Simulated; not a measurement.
The reference is CrIr$_{3}$ in the Cu3Au type structure (space group Pm-3m, No. 221; Cr moments parallel to each other, with small opposite moments on Ir; a cell from a computed database, its experimental status unchecked).

```
CrIr3
1.0
    3.77681     0.00000     0.00000
    0.00000     3.77681     0.00000
    0.00000     0.00000     3.77681
Cr Ir
1 3
Direct
  0.00000   0.00000   0.00000
  0.00000   0.50000   0.50000
  0.50000   0.00000   0.50000
  0.50000   0.50000   0.00000
```

Method: PBEsol (PAW; 420 eV plane waves; spin-orbit coupling left out).

Before the change:

Shortest interatomic distance: 2.671 Å

Perturbation: the non-magnetic state is imposed and the cell is relaxed again.

Q: What happens to the energy relative to the base and shortest interatomic distance?

A: The energy goes up by 0.03 eV/atom; the shortest interatomic distance decreases by 0.006 Å, from 2.671 Å to 2.665 Å.

The magnetic state is the one reached from the starting moments; the real material's order can differ, and small cells can't hold many antiferromagnetic ones. Stability against distortions was not tested. Spin-polarised in the final run: base; the other runs are not.
